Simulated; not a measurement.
Surface energy of the (322) surface of fcc Ir in its 1x1 cell, outermost plane spacing 0.47 Å in the ideal cut, worked from total energies, which count from the potentials' own zero.

Level of theory: PBE (plane waves to 420 eV, PAW).

Slab: 23 atoms, 10.3 Å thick at the start (thin: gaps and levels are the slab's own); k 14x4x1, smearing 0.1 eV, dipole-corrected; all atoms relaxed; held to the start's symmetry, so lower structures may exist; no spin, no spin-orbit, no U.

```
quantity                                              value
------------------------------------------  ---------------
slab, Ir23                                  -274502.1427 eV
bulk cell, Ir, on the slab's in-plane mesh   -11935.3082 eV
area of one face                                  30.891 Å²
```

Problem. What surface energy follows, as the mean over the slab's two faces?

Solution. the slab holds N = 23 bulk cells, so E(slab) − N·E(bulk) = 9.945 eV. Divided by 2A = 61.78 Å² this is 161.0 meV/Å², and with 1 eV/Å² = 16.02 J/m², γ = 2.58 J/m².
